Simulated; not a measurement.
Structures of equal composition on the (113) surface of silicon: 1 pair of surface atoms bonded, Ge on one of 4 surface atoms, no caps; 1 pair of surface atoms bonded, Ge on one of 4 atoms of the third shell, no caps; 1 pair of surface atoms bonded, Ge on one of 4 atoms under the surface, no caps. The slabs share one bottom face, and each structure is named by its start. These are constructed structures in small cells; real faces may alloy, dewet or reconstruct in larger ones, and not all known structures of the face are among them. Slabs of about 17 Å, Fermi-Dirac smearing of 0.025 eV. Bottom of the slabs: built like the top, H on every dangling bond, free. Relaxed from the named starts with such symmetry as they have, on meshes of like density; energies extrapolated to zero smearing; spin only where a row says so; no spin-orbit coupling, no U. Brackets mark spin-polarised runs, whose order is one that fits the cell. Where a second, spin-polarised start was run, the lower counts.

Level of theory: PBE (plane waves to 420 eV, PAW).

Task: Rank these by energy per 1x1 cell (lowest first), as PBE gives it.

Result: 1 pair of surface atoms bonded, Ge on one of 4 surface atoms, no caps (0.000 eV, gap 0.55 eV on the mesh), 1 pair of surface atoms bonded, Ge on one of 4 atoms under the surface, no caps (0.141 eV, gap 0.59 eV on the mesh), 1 pair of surface atoms bonded, Ge on one of 4 atoms of the third shell, no caps (0.171 eV, gap 0.57 eV on the mesh)
